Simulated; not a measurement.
```
CELL_PARAMETERS angstrom
      3.19008     0.00000     0.00000
      0.00000     4.51134     0.00000
      0.00000     0.00000     9.61098
ATOMIC_POSITIONS crystal
  Sc 0.00000 0.00000 0.00248
  N  0.00000 0.50000 0.99725
  Sc 0.50000 0.50000 0.16789
  N  0.50000 0.00000 0.16503
  Sc 0.00000 0.00000 0.33167
  N  0.00000 0.50000 0.33167
  Sc 0.50000 0.50000 0.49545
  N  0.50000 0.00000 0.49831
  Sc 0.00000 0.00000 0.66086
  N  0.00000 0.50000 0.66609
  Zr 0.50000 0.50000 0.83167
  N  0.50000 0.00000 0.83167
```

All values below come from PBE (plane waves to 420 eV, PAW). No spin–orbit coupling. Its k-point mesh 12×8×4, Fermi–Dirac width 0.05 eV.

This cell holds two materials in layers. Name them.

A (110) superlattice of 5 layers of ScN and 1 of ZrN (both in the rock salt type), in-plane lattice that of ScN; the cell holds Sc5N6Zr1.
